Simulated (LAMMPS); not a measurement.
Pressure dependence of SiC (zinc blende) at 3770 K, from the melt.

Computed with classical MD, pair style edip/multi, file SiC.edip; code LAMMPS.

```csv
P (GPa),state,volume,coordination number of C by Si,self-diffusion coefficient of C (not corrected for cell size)
0,liquid,15.45 ± 0.06 Å³/atom,2.47 (counted to 2.54 Å),(1.84 ± 0.08) × 10^-4 cm²/s
2,liquid,13.957 ± 0.009 Å³/atom,2.57 (counted to 2.54 Å),(1.79 ± 0.07) × 10^-4 cm²/s
5,liquid,12.994 ± 0.009 Å³/atom,2.67 (counted to 2.54 Å),(1.76 ± 0.09) × 10^-4 cm²/s
```

Caution: at ambient pressure real SiC sublimes or decomposes before or as it melts, so this liquid is the model's.

Caution: a run this short can hold a crystal over, or a liquid under, the potential's own melting point, which these runs don't give.

States go by the mean squared displacement: a species diffuses where it passes 1.5 Å², still rises and gives D over 1e-6 cm²/s; a crystal has left its structure where atoms lie 0.35 Å off their sites on average or a cubic box changes its shape by 3 %, or the axial ratios of another lie 8 % off the starting cell's, which the potential's own relaxation can also do.

Errors of D are the spread over four groups of atoms in one short run; a floor of about 5 %, a picked value, is safer.

Errors shown are sampling errors alone.
